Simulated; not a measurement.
The reference is BN in the zinc blende structure (space group F-43m, No. 216; a = 3.6247 Å). Axes: x, y, z lie along the cube axes.

Calculations: PBE (PAW; 420 eV plane waves; scalar-relativistic without spin-orbit coupling).

Strains are applied to the cell and any free atomic positions relax; under biaxial strain the out-of-plane vector relaxes too.

One change was made to it. Results:

```tsv
quantity	base	after
pressure (mean of the normal stresses, compression positive)	0.00 GPa	19.21 GPa
energy relative to the base (free energy F)	0 meV/atom	+25 meV/atom
```

**Question.** What was done to the base?
A) biaxial strain −2.50 %, plane normal [111], relaxed out of plane
B) biaxial strain +0.83 %, plane normal [111], relaxed out of plane
C) biaxial strain −1.67 %, plane normal [111], relaxed out of plane
D) biaxial strain −2.08 %, plane normal [111], relaxed out of plane
E) biaxial strain −0.42 %, plane normal [111], relaxed out of plane

**Answer.** A, biaxial strain −2.50 %, plane normal [111], relaxed out of plane. For comparison, the energy relative to the base in the other runs: biaxial strain +0.83 %, plane normal [111], relaxed out of plane gives +2.6 meV/atom; biaxial strain −0.42 %, plane normal [111], relaxed out of plane gives +0.7 meV/atom; biaxial strain −1.67 %, plane normal [111], relaxed out of plane gives +11 meV/atom; biaxial strain −2.08 %, plane normal [111], relaxed out of plane gives +17 meV/atom.

Stability against distortions was not tested.
